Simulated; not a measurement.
## HfO2: response to strain

The reference is HfO₂ (space group P4_2/nmc, No. 137; a = 3.605 Å, c = 5.265 Å). Axes: x, y, z lie along a, b, c of the conventional cell.

Strains are applied to the cell and any free atomic positions relax; under stress the whole cell relaxes.

Level of theory: PBE, no spin-orbit coupling, earlier PAW set.

Notes on the quantities. energy relative to the base: free energy F.

```csv
case,shortest interatomic distance,energy relative to the base,smallest direct gap
base,2.070 Å,0 meV/atom,4.73 eV
uniaxial strain ε_yy = −3.20 %,2.041 Å,+14 meV/atom,4.66 eV
uniaxial strain ε_yy = +0.61 %,2.070 Å,+0.5 meV/atom,4.72 eV
"uniaxial stress, 8 GPa tension along z",2.055 Å,+12 meV/atom,4.78 eV
```

With Hf present, leaving out spin-orbit coupling can change the band edges. Stability under load was not tested beyond the relaxation. This is not the structure that HfO2 has at room temperature and ambient pressure.
